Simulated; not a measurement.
Starting structure for a constructed model of the (0001) surface of hcp Ti, a layer of Co in place of the second plane (bottom of the slab: a bare face, its two planes held).

```
CELL_PARAMETERS angstrom
      2.93864     0.00000     0.00000
     -1.46932     2.54493     0.00000
      0.00000     0.00000    27.50000
ATOMIC_POSITIONS crystal
  Ti 0.66667 0.33333 0.29599
  Ti 0.33333 0.66667 0.38056
  Ti 0.66667 0.33333 0.46513
  Ti 0.33333 0.66667 0.54970
  Co 0.66667 0.33333 0.62686
  Ti 0.33333 0.66667 0.70401
```

Calculation: PBE (plane waves to 420 eV, PAW).

Model: 6-atom slab, 11.2 Å thick at the start, 15x15x1 mesh, Fermi-Dirac 0.1 eV, dipole correction, 2 atoms held, the rest relaxed; held to the start's symmetry, so lower structures may exist; spin-polarised, no spin-orbit, no U. Held atoms (counted from 1): 1, 2.

Task: Which atoms move most when this structure relaxes, how far, and what energy is gained?

Result: the energy falls by 0.49 eV. The run ends with a moment of 0.7 μB a cell, mostly on Ti1 at the held bare face; the Co layer ends with almost none. It is one candidate, not shown to be the stable structure of the face. Moves over a fifth of the largest (Å, atoms counted from 1):

| atom | Δx | Δy | Δz |
|---|---|---|---|
| Ti6 | 0.00 | 0.00 | -0.66 |
| Co5 | 0.00 | 0.00 | -0.14 |

Path of the relaxation:

```json
[
 {"step": "1", "E − E_final (eV)": "0.487", "largest force component (eV/Å)": "1.167"},
 {"step": "2", "E − E_final (eV)": "0.221", "largest force component (eV/Å)": "0.800"},
 {"step": "3", "E − E_final (eV)": "0.063", "largest force component (eV/Å)": "0.598"},
 {"step": "4", "E − E_final (eV)": "0.029", "largest force component (eV/Å)": "0.496"},
 {"step": "5", "E − E_final (eV)": "0.001", "largest force component (eV/Å)": "0.071"},
 {"step": "6", "E − E_final (eV)": "0.000", "largest force component (eV/Å)": "0.010"}
]
```
